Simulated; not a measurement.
Defect: Mg vacancy in MgF2 (Pnnm), charge state -2. Level of theory: PBE, PAW (plane waves to 420 eV).

Cell of 72 host sites held at the relaxed PBE lattice; the Γ point alone; Fermi-Dirac width 0.01 eV, spin-restricted; finite-size errors left in. No zero-point or tunnelling terms. The charge state is imposed; whether it is stable for some Fermi level was not computed. Forms of the defect that were not tried may lie lower.

Image 1 of the converged band (one Mg atom jumps into the vacancy from a nearby Mg site), 0.57 eV above the start, with the true forces in eV/Å:

```xyz
71
Lattice="9.392 0.000 0.000 0.000 9.401 0.000 0.000 0.000 9.279" Properties=species:S:1:pos:R:3:forces:R:3 pbc="T T T"
Mg     2.370     2.369     4.441   -0.0109   -0.0111    0.0471
Mg     2.246     2.246     7.660    0.0652    0.0621    0.1087
Mg     2.326     7.071     1.568    0.0142   -0.0318    0.0038
Mg     2.335     7.052     4.659    0.0033   -0.0072   -0.0085
Mg     2.344     7.043     7.745   -0.0097   -0.0061    0.0091
Mg     7.066     2.326     1.568   -0.0314    0.0157    0.0033
Mg     7.048     2.334     4.659   -0.0059    0.0040   -0.0080
Mg     7.039     2.344     7.745   -0.0053   -0.0087    0.0100
Mg     7.022     7.027     1.551   -0.0184   -0.0187    0.0227
Mg     7.050     7.054     4.670   -0.0210   -0.0208   -0.0129
Mg     6.981     6.986     7.785    0.0052    0.0042   -0.0074
Mg    -0.024    -0.026    -0.015   -0.0107   -0.0125    0.0098
Mg     0.004     0.002     3.088   -0.0057   -0.0060   -0.0016
Mg    -0.022    -0.025     6.177    0.0198    0.0199    0.0060
Mg     0.042     4.643     0.010    0.0251   -0.0151    0.0150
Mg     0.046     4.669     3.052   -0.0003   -0.0080    0.0121
Mg    -0.005     4.694     6.166   -0.0050   -0.0115    0.0053
Mg     4.640     0.040     0.010   -0.0130    0.0249    0.0141
Mg     4.667     0.043     3.052   -0.0067   -0.0010    0.0115
Mg     4.693    -0.008     6.167   -0.0133   -0.0054    0.0049
Mg     4.413     4.415     0.328    0.7082    0.7092   -0.9809
Mg     4.731     4.734     3.270   -0.1006   -0.1010   -0.1540
Mg     4.642     4.644     6.339    0.0041    0.0054   -0.1228
F      3.897     0.901     1.537   -0.0373   -0.0899    0.0170
F      3.810     0.922     4.628   -0.0097   -0.0345    0.0406
F      3.762     0.860     7.669    0.0115    0.0148    0.0150
F      3.768     5.661     1.690    0.0009   -0.0506   -0.1168
F      3.798     5.679     4.770    0.0225    0.0100   -0.0126
F      3.740     5.640     7.791    0.0764   -0.0869    0.1300
F      8.420     0.868     1.541   -0.0177   -0.0044   -0.0060
F      8.384     0.847     4.659   -0.0104    0.0023    0.0134
F      8.371     0.853     7.687   -0.0102   -0.0092    0.0075
F      8.432     5.634     1.552   -0.0211    0.0142   -0.0071
F      8.458     5.612     4.632   -0.0041    0.0019    0.0133
F      8.456     5.600     7.740   -0.0207   -0.0043    0.0136
F      0.907     3.901     1.536   -0.0918   -0.0360    0.0178
F      0.926     3.813     4.627   -0.0347   -0.0093    0.0407
F      0.865     3.765     7.669    0.0127    0.0111    0.0143
F      0.871     8.427     1.542   -0.0037   -0.0184   -0.0064
F      0.851     8.392     4.659    0.0016   -0.0108    0.0138
F      0.856     8.379     7.687   -0.0095   -0.0104    0.0074
F      5.660     3.771     1.690   -0.0505    0.0001   -0.1175
F      5.677     3.800     4.770    0.0111    0.0217   -0.0125
F      5.639     3.743     7.791   -0.0857    0.0762    0.1291
F      5.633     8.439     1.552    0.0132   -0.0203   -0.0074
F      5.611     8.464     4.633    0.0011   -0.0044    0.0120
F      5.598     8.463     7.741   -0.0058   -0.0206    0.0125
F      1.284     1.284    -0.291   -0.0091   -0.0078    0.0074
F      1.332     1.333     3.235   -0.0285   -0.0286    0.0442
F      1.384     1.385     6.073    0.0093    0.0087    0.0678
F      1.428     6.135     0.006   -0.0114   -0.0035   -0.0132
F      1.415     6.162     3.124   -0.0074   -0.0097    0.0046
F      1.413     6.119     6.191    0.0347   -0.0175    0.0261
F      6.129     1.429     0.007   -0.0037   -0.0125   -0.0135
F      6.157     1.416     3.124   -0.0096   -0.0076    0.0043
F      6.114     1.413     6.191   -0.0185    0.0347    0.0264
F      6.089     6.094     0.056   -0.0951   -0.0947   -0.0034
F      6.131     6.136     3.152   -0.0371   -0.0374   -0.0085
F      6.102     6.107     6.213   -0.0099   -0.0095    0.0280
F      3.214     3.210    -0.319    0.0354    0.0367    0.2193
F      3.398     3.397     3.184   -0.0651   -0.0650    0.2720
F      3.235     3.234     6.112    0.0106    0.0110    0.0903
F      3.241     7.976     0.015    0.0069   -0.0316   -0.0184
F      3.252     7.984     3.122    0.0021   -0.0311    0.0077
F      3.237     7.992     6.187    0.0194   -0.0368    0.0316
F      7.973     3.240     0.016   -0.0329    0.0070   -0.0181
F      7.980     3.251     3.122   -0.0308    0.0021    0.0070
F      7.988     3.236     6.187   -0.0367    0.0188    0.0313
F      7.946     7.949    -0.004   -0.0343   -0.0343    0.0038
F      7.956     7.960     3.103   -0.0088   -0.0092    0.0078
F      7.929     7.933     6.221   -0.0046   -0.0048   -0.0031
```
